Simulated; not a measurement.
A free linear chain of Mg atoms, stretched and compressed along its axis from its relaxed period of 6.163 Å, which holds two evenly spaced atoms, with the atoms relaxed at each length.

Calculation: PBE (plane waves to 420 eV, PAW). Mesh 1×1×50. No spin polarisation, so a magnetic state wasn't tested. Periodic along z alone, with about 11 Å of vacuum beside it. A hypothetical model. Symmetry and one short period hold its shape; lower forms weren't sought. Pairing along the axis is among the distortions not tried. Buckling under compression is shut out by symmetry and the short period. Energies are free energies at a Fermi–Dirac width of 0.02 eV, from the unstrained cell.

```tsv
strain (%)	energy (meV a period)	axial force (nN)	PBE gap (eV)
-3.0	+16	-0.28	0.10
-1.5	…	…	…
0.0	0	0.00	0.19
+1.5	…	…	…
+3.0	+12	+0.19	0.28
```

Question: What belongs in the gaps?

Answer: 
- -1.5, energy (meV a period): +4
- -1.5, axial force (nN): -0.13
- -1.5, PBE gap (eV): 0.15
- +1.5, energy (meV a period): +3
- +1.5, axial force (nN): +0.11
- +1.5, PBE gap (eV): 0.24
